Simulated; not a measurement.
# CrCuO2: element substitutions

Start from CrCuO₂ (space group R-3m, No. 166; ferromagnetic).

Space group R-3m, hexagonal axes (No. 166); a = b = 2.9638 Å, c = 16.9204 Å, α = β = 90.00°, γ = 120.00°

| atom | site | symmetry | x | y | z |
|---|---|---|---|---|---|
| Cu | 3a | -3m | 0.0000 | 0.0000 | 0.0000 |
| Cr | 3b | -3m | 0.0000 | 0.0000 | 0.5000 |
| O | 6c | 3m | 0.0000 | 0.0000 | 0.1081 |
(The calculation used a cell of 4 atoms; values per cell refer to that cell.)

Each row replaces one element on all its sites; cell and atoms are relaxed.

The values are results of an electronic-structure code, PBEsol, PAW, cutoff 420 eV, no spin-orbit coupling, not measurements.

Candidates:
(a) Cu → Ag
(b) O → F
(c) Cu → V

For the base:

| Property | Value |
|---|---|
| c/a ratio | 5.709 |

Question: Order them by c/a ratio, highest first.

Answer: (b) O → F (7.431), (a) Cu → Ag (6.222), (c) Cu → V (6.062)

Stability against distortions was not tested. As relaxed here, CrCuF2 is a hypothetical phase, not in the database extracts checked. For Cu → V, the V moment started parallel to that of Cr and ended antiparallel; another magnetic solution may exist. No Hubbard U is applied and the magnetic state is the run's own (CrAgO2 ferromagnetic; CrCuO2 ferromagnetic; CrCuF2 ferromagnetic; VCrO2 ferrimagnetic); small cells can't hold the antiferromagnetic order that many such compounds have, so gaps and moments can be off. CrCuF2 changed shape or symmetry markedly on relaxing and may have left the parent's structure type.
